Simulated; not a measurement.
Refining one setting for Na2PdSe2 (Cmc2_1, 10 atoms in the cell)

```xyz
10
Lattice="1.8911 -5.4479 0.0000 1.8911 5.4479 0.0000 0.0000 0.0000 11.5203" Properties=species:S:1:pos:R:3 pbc="T T T"
Na     1.8911     0.6917     7.2298
Na     1.8911    -0.6917     1.4696
Na     1.8911    -3.5420    10.4420
Na     1.8911     3.5420     4.6818
Pd     1.8911     3.9712     8.6217
Pd     1.8911    -3.9712     2.8615
Se     1.8911    -2.4217     7.2218
Se     1.8911     2.4217     1.4617
Se     1.8911    -0.5145    10.0084
Se     1.8911     0.5145     4.2482
```

Method: HSE06, default PAW files made with PBE (plane waves).

The starting cell comes from a database of computed structures (which also holds hypothetical and non-ambient phases and stackings), without a prior relaxation at this level. Its lattice was rescaled by a random factor within 2.5 % of one. The program's pressure includes its estimate of the finite-basis (Pulay) stress. Another mesh or the band path of this cell gives a smaller gap, so this value is not converged in the mesh.

Held fixed: basis.ecutwfc = 420 eV; hamiltonian.xc = hse06; hamiltonian.pseudopotentials = {kind: paw} (the program's default PAW files); scf.occupations.method = fixed.

One setting was refined from run 1 to run 4; energies are per atom, relative to the last run.

```csv
run,ΔF (meV/atom),pressure (GPa),largest force (eV/Å),gap on the mesh (eV),k-points,iterations
1,330.2,-1.34,1.077,3.411,1,23
2,-14.0,-2.85,0.837,2.471,3,24
3,-13.5,-2.89,0.638,1.902,4,22
4,0.00,-2.73,0.592,1.492,7,24
```

Task: The table counts the symmetry-distinct k-points of each run. Which k-point meshes could have been used?

Result: One answer among several that fit: kpoints.mp_grid.grid, over 1 1 1, 2 2 1, 3 3 1, 4 4 1.

Keys are those of the program.
